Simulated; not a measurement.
Cell and atoms of amorphous Si24O18C12N12H6:

```yaml
crystal:
  lattice:
    - [9.51309, -0.21259, 0.11765]
    - [-0.21259, 10.30448, 0.73699]
    - [0.11765, 0.73699, 9.69788]
  atoms:
    - { symbol: Si, position: [0.75456, 0.77959, 0.31738] }
    - { symbol: Si, position: [0.08901, 0.36905, 0.02520] }
    - { symbol: Si, position: [0.30756, 0.75808, 0.61128] }
    - { symbol: Si, position: [0.26809, 0.07011, 0.19341] }
    - { symbol: Si, position: [0.95186, 0.04293, 0.30175] }
    - { symbol: Si, position: [0.35040, 0.28105, 0.21500] }
    - { symbol: Si, position: [0.04250, 0.62516, 0.70156] }
    - { symbol: Si, position: [0.40417, 0.80483, 0.30522] }
    - { symbol: Si, position: [0.16816, 0.60806, 0.40810] }
    - { symbol: Si, position: [0.88273, 0.14913, 0.98184] }
    - { symbol: Si, position: [0.89368, 0.27077, 0.71883] }
    - { symbol: Si, position: [0.62142, 0.69921, 0.12443] }
    - { symbol: Si, position: [0.34298, 0.36519, 0.50535] }
    - { symbol: Si, position: [0.09378, 0.21761, 0.47268] }
    - { symbol: Si, position: [0.60198, 0.38717, 0.15993] }
    - { symbol: Si, position: [0.27409, 0.46304, 0.78690] }
    - { symbol: Si, position: [0.88562, 0.33196, 0.25579] }
    - { symbol: Si, position: [0.60270, 0.24516, 0.58378] }
    - { symbol: Si, position: [0.67923, 0.05852, 0.84433] }
    - { symbol: Si, position: [0.79652, 0.44503, 0.96926] }
    - { symbol: Si, position: [0.41565, 0.06204, 0.45029] }
    - { symbol: Si, position: [0.61419, 0.73958, 0.86826] }
    - { symbol: Si, position: [0.34265, 0.55288, 0.19851] }
    - { symbol: Si, position: [0.95797, 0.64932, 0.11678] }
    - { symbol: O, position: [0.56943, 0.13913, 0.46670] }
    - { symbol: O, position: [0.33747, 0.41403, 0.95046] }
    - { symbol: O, position: [0.88137, 0.17909, 0.22218] }
    - { symbol: O, position: [0.57796, 0.14349, 0.73653] }
    - { symbol: O, position: [0.29975, 0.02147, 0.89025] }
    - { symbol: O, position: [0.84034, 0.92513, 0.28858] }
    - { symbol: O, position: [0.11376, 0.52008, 0.83041] }
    - { symbol: O, position: [0.07145, 0.56569, 0.55350] }
    - { symbol: O, position: [0.14502, 0.76080, 0.68418] }
    - { symbol: O, position: [0.00903, 0.33667, 0.36985] }
    - { symbol: O, position: [0.63341, 0.90470, 0.88831] }
    - { symbol: O, position: [0.72025, 0.36427, 0.28587] }
    - { symbol: O, position: [0.34596, 0.71765, 0.17631] }
    - { symbol: O, position: [0.44873, 0.66905, 0.85210] }
    - { symbol: O, position: [0.52718, 0.53791, 0.17780] }
    - { symbol: O, position: [0.10192, 0.02358, 0.21896] }
    - { symbol: O, position: [0.84819, 0.10548, 0.77529] }
    - { symbol: O, position: [0.70463, 0.11024, 0.99492] }
    - { symbol: C, position: [0.28374, 0.02173, 0.00644] }
    - { symbol: C, position: [0.28918, 0.21391, 0.41269] }
    - { symbol: C, position: [0.84912, 0.64701, 0.73695] }
    - { symbol: C, position: [0.42620, 0.90854, 0.58374] }
    - { symbol: C, position: [0.27146, 0.42960, 0.08673] }
    - { symbol: C, position: [0.65552, 0.79305, 0.66794] }
    - { symbol: C, position: [0.77353, 0.61210, 0.86023] }
    - { symbol: C, position: [0.09759, 0.26602, 0.65751] }
    - { symbol: C, position: [0.55296, 0.86116, 0.61256] }
    - { symbol: C, position: [0.80772, 0.70824, 0.48877] }
    - { symbol: C, position: [0.77192, 0.72247, 0.62138] }
    - { symbol: C, position: [0.39719, 0.61784, 0.72747] }
    - { symbol: N, position: [0.28755, 0.73309, 0.43982] }
    - { symbol: N, position: [0.38099, 0.97808, 0.29756] }
    - { symbol: N, position: [0.22845, 0.36009, 0.65951] }
    - { symbol: N, position: [0.85814, 0.32456, 0.87901] }
    - { symbol: N, position: [0.99904, 0.07103, 0.46469] }
    - { symbol: N, position: [0.06651, 0.66117, 0.26718] }
    - { symbol: N, position: [0.77990, 0.30230, 0.58545] }
    - { symbol: N, position: [0.79135, 0.68295, 0.18824] }
    - { symbol: N, position: [0.57893, 0.78206, 0.27043] }
    - { symbol: N, position: [0.28347, 0.48957, 0.36857] }
    - { symbol: N, position: [0.50653, 0.37550, 0.55409] }
    - { symbol: N, position: [0.93609, 0.44555, 0.10527] }
    - { symbol: H, position: [0.48465, 0.58419, 0.66739] }
    - { symbol: H, position: [0.79151, 0.39241, 0.52649] }
    - { symbol: H, position: [0.10410, 0.75605, 0.23745] }
    - { symbol: H, position: [0.89524, 0.64634, 0.47670] }
    - { symbol: H, position: [0.93519, 0.03383, 0.54811] }
    - { symbol: H, position: [0.12145, 0.17367, 0.72464] }
```

Methods: PBE, scalar-relativistic without spin-orbit coupling; r2SCAN, scalar-relativistic without spin-orbit coupling; HSE06, scalar-relativistic without spin-orbit coupling. Neutral PBE cell, relaxed at the zone centre alone; sampling for its pressure and energy: a 2×2×2 Γ-centred mesh; Fermi-Dirac width 0.02 eV; no spin polarisation. Exact exchange is cut at the faces of this 10 Å cell, which leaves hybrid gaps a finite-size error.

Preparation: random packing, a CHGNet melt and quench, and a DFT relaxation. O and N atoms were pushed apart under 1.9 Å during the dynamics, to hinder bonds among them. The hot cell started wider than the set density and was brought back towards it in steps. It is the lowest in DFT energy of 2 quenches. It is a model cell: composition and starting density were chosen by hand, and all elements were melted together. No dispersion term was used. Its density started from a set value of 2.25 and ended at 2.25 g/cm³. The simulated quench (nominally 710 K/ps over its main leg) is rapid and tends to freeze in more defects than a deposited or slowly cooled glass has. One small periodic cell is one sample of the glass; other quenches scatter about these values. The volume was held where the preparation left it and the shape relaxed.

Task: Give the pressure and the spacing of the highest filled and lowest empty levels.

Result: 
```yaml
Pressure on a 2×2×2 Γ-centred mesh: -3.50 GPa
Largest force and stress component on that mesh (the relaxation ran on the zone centre alone): 0.14 eV/Å and 3.5 GPa
Gap between localised states on a 2×2×2 Γ-centred mesh (PBE): 0.21 eV
Gap between localised states at the zone centre (PBE): 0.33 eV
Gap between localised states at the zone centre (r2SCAN): 0.39 eV
Gap between localised states at the zone centre (HSE06): 0.84 eV
Distance between the nearest levels spread over more than a fifth of the atoms or a third of the atoms of their main element (six at least) (PBE, zone centre): 1.83 eV
```

Task: At PBE and the zone centre, how localised are the states just below and above the Fermi level (participation number: the atoms over which a state spreads)?

Result: The highest filled state is spread over 5.0 atoms' worth, largest on Si24, with weights by element (charge in smoothed Voronoi cells) Si 0.52, N 0.25, C 0.13. The lowest empty state is spread over 3.7 atoms' worth, largest on C43, with weights by element (charge in smoothed Voronoi cells) C 0.50, O 0.27, Si 0.19.

At PBE the levels at both edges of the gap are localised (band-tail or defect states), and the nearest spread-out levels lie 1.8 eV apart at the zone centre. The gap between the localised states falls from 0.33 eV at the zone centre to 0.21 eV on the 2×2×2 mesh, so it is a value of this cell and mesh.

Neighbours within Si-Si 2.60 Å, Si-O 1.98 Å, Si-C 2.19 Å, Si-N 2.28 Å, Si-H 1.70 Å, O-O 1.58 Å, O-C 1.68 Å, O-N 1.64 Å, O-H 1.16 Å, C-C 1.78 Å, C-N 1.76 Å, C-H 1.32 Å, N-N 1.70 Å, N-H 1.28 Å, H-H 0.90 Å count as bonded. Two cations that share two anions don't count as bonded, nor two that share one unless they lie closer than Si-Si 2.38 Å, Si-C 2.00 Å, C-C 1.63 Å.

A PBE run started with 1 μB on atoms that lack a bond or may hold spare charge lost its moments; other starts weren't tried.
